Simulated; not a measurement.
SiO$_{2}$ under load (space group P4_2/mnm), PBEsol, rigid bands run with an electronic-structure code. Condition of this run: biaxial strain xx = yy = +3 %, z clamped. Band gap 4.62 eV, N_c = 6.57e18 cm⁻³ and N_v = 4.29e19 cm⁻³ at 300 K, conductivity masses along z (a = (4.32, 0.00, 0.00) Å; b = (0.00, 4.32, 0.00) Å; c = (0.00, 0.00, 2.68) Å) of 0.365 mₑ (electrons) and 2.49 mₑ (holes). Take k_BT = 0.02585 eV.

**Question.** Find the intrinsic carrier density and the intrinsic Fermi level.

**Answer.** n_i = √(N_c N_v) exp(−E_g/2k_BT) = 1.68e19 × exp(−89.35) = 2.6e-20 cm⁻³. The level lies (k_BT/2) ln(N_v/N_c) = 24 meV from mid-gap (positive towards the conduction band). Each 0.1 eV added to the gap lowers n_i by a factor of 6.9.

**Question.** What thermal injection velocity √(2k_BT/πm) limits a ballistic channel along the direction named?

**Answer.** 8.91e6 cm/s for electrons and 3.41e6 cm/s for holes, a ratio of √(m_h/m_e) = 2.61, for dilute carriers.

**Question.** A film of it is 8 nm thick, with its normal along the direction named. Estimate the confinement energies in an infinite well.

**Answer.** ħ²π²/(2m t²) = 0.376 eV·nm²/(m/mₑ × t²) gives 16.1 meV for electrons and 2.36 meV for holes, so the gap would widen to about 4.64 eV. Finite barriers and nonparabolic bands lower this, and with several valleys or bands the heaviest mass along the normal sets the lowest level, not this average.

Rigid bands with the computed gap; masses take one relaxation time for all states. Spin-orbit coupling is left out; where it splits the top of the valence band, N_v and the p-type Seebeck coefficient come out somewhat high without it.
